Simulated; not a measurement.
Consider interstitial H in beta Si3N4, charge state +1. Computed with PBE, PAW (plane waves to 420 eV).

Cell of 224 host sites held at the relaxed PBE lattice; the Γ point alone; Fermi-Dirac width 0.01 eV, spin-restricted; finite-size errors left in. No zero-point or tunnelling terms. The charge state is imposed; whether it is stable for some Fermi level was not computed. Sites that were not tried may lie lower. The start lies 0.32 eV above the lowest site run (PBE).

Barriers: single points on a 2×2×2 k-point mesh shifted by half a step along c at the bands' geometries.

The step: one H atom jumps by itself; the atom moves 1.88 Å along (0.17, 0.03, -0.50) of the unit cell; the moving atom starts with neighbours N at 1.04; Si at 2.18 Å and ends with N at 1.04; Si at 2.18 Å.

### Question
Predict the migration barrier of this step from PBE, PAW.

### Answer
30.3 kcal/mol, the same both ways. At the saddle the moving atom has neighbours N at 1.38, N at 1.44; Si at 1.81 Å. The program found a first-order saddle point.
